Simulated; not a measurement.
The reference is KF in the rock salt structure (space group Fm-3m, No. 225; a = 5.421 Å). Axes: x, y, z lie along the cube axes.

(Cell as relaxed with PBE.)

Levels (PAW): PBE (420 eV, scalar-relativistic without spin-orbit coupling); r2SCAN (500 eV, spin-orbit coupling left out).

Each level relaxes its own structure.

| base | PBE | r2SCAN |
|---|---|---|
| volume per atom | 19.91 Å³ | 18.80 Å³ |
| lattice parameter a | 5.421 Å | 5.318 Å |
| band gap | 5.96 eV | 6.91 eV |

One thing is altered: a free-standing slab of 1 layer (2 atoms, 2 a layer) is cut normal to the z axis, with 15 Å of vacuum and the in-plane cell held at bulk; forces were under the threshold from the start, so the atoms kept their bulk positions.

| quantity | PBE | r2SCAN |
|---|---|---|
| shift of the gap caused by the change | -1.24 eV | -1.27 eV |
| band gap | 4.72 eV | 5.64 eV |
| valence-band top at Γ (three highest levels, from the VBM) | 0.00, 0.00, -0.14 eV | 0.00, 0.00, -0.18 eV |
| gap character | direct at Γ | direct at Γ |

PBE's shift of the gap caused by the change lies 0.03 eV above r2SCAN's; PBE's band gap lies 0.92 eV below r2SCAN's; the two agree on the gap character. Neither level is exact; r2SCAN is the comparison here, not a measurement.

Semilocal Kohn–Sham gaps tend to fall short of experiment. Whether these cells are dynamically stable was not tested. k-point labels follow each cell's own Brillouin zone.
